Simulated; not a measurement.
InAs in the zinc blende type, held in plane at the (001) lattices named and relaxed along the normal. Left out are strains over 5 % and unequal in-plane strains.

Methods: PBE (plane waves to 420 eV, PAW); r2SCAN (plane waves to 500 eV, PAW); PBE with spin-orbit coupling (plane waves to 420 eV, PAW); HSE06 (plane waves to 420 eV, PAW); HSE06 with spin-orbit coupling (plane waves to 420 eV, PAW). Geometries and values that name no level are of the first. Values not marked SOC have no spin–orbit coupling; PBE gaps are too small against experiment. HSE06 ran on meshes of its own (5×5×3, 4×4×3); its edges and gaps are taken over the mesh and over extra points off it, mostly where PBE has its edges.

```
in-plane lattice of  in-plane strain (%)  strain along the normal (%)
-------------------  -------------------  ---------------------------
AlAs +3 %                         -4.620                         4.73
GaAs +3 %                         -4.320                         4.42
InP                               -3.660                         3.74
InAs -3 %                         -2.940                         3.00
InP +1 %                          -2.700                         2.75
GaSb -3 %                         -2.450                         2.50
InAs -2 %                         -1.940                         1.98
GaSb -2 %                         -1.450                         1.47
InAs -1 %                        -0.9400                         0.94
InP +3 %                         -0.7700                         0.77
GaSb                              0.5700                        -0.71
AlSb                              0.6600                        -0.79
InAs +1 %                          1.070                        -1.23
AlSb +1 %                          1.660                        -1.86
InAs +2 %                          2.070                        -2.30
GaSb +2 %                          2.580                     withheld
AlSb +2 %                          2.670                        -2.95
InAs +3 %                          3.070                        -3.39
```

Task: Fit y = a + b x to the rows shown by least squares, with x the second column and y the third, and predict the withheld row.

Result: The fit gives a = -0.102 and b = -1.06, with a root-mean-square miss of 0.033 on the rows shown. The intercept is not physical: without in-plane strain the strain along the normal must be zero. It reflects small numerical offsets in the relaxed lattices and the curvature that a straight line leaves out. At x = 2.580 it predicts -2.84; the run gives -2.85, a miss of +0.01.
